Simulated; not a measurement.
```
CELL_PARAMETERS angstrom
      2.98700     0.00000     0.00000
     -1.49350     2.58682     0.00000
      0.00000     0.00000    24.50247
ATOMIC_POSITIONS crystal
  Ta 0.00000 0.00000 0.00065
  Ta 0.33333 0.66667 0.10096
  Ta 0.66667 0.33333 0.20081
  Ta 0.00000 0.00000 0.30054
  Ta 0.33333 0.66667 0.40000
  Ta 0.66667 0.33333 0.49946
  Ta 0.00000 0.00000 0.59919
  Ta 0.33333 0.66667 0.69904
  Ta 0.66667 0.33333 0.79935
  Ta 0.33333 0.66667 0.90000
```

These are PBE (plane waves to 420 eV, PAW) values and carry that method's errors. Scalar-relativistic, without spin–orbit coupling; the runs are not spin-polarised. Its k-point mesh 27×27×5, Fermi–Dirac width 0.1 eV.

Problem. This stack holds a planar fault. Which, and at what energy?

Solution. 1 × extrinsic fault in 3C of Ta (in a parent form that need not be the stable one), layers hccccccchc; about 220 mJ/m² each.
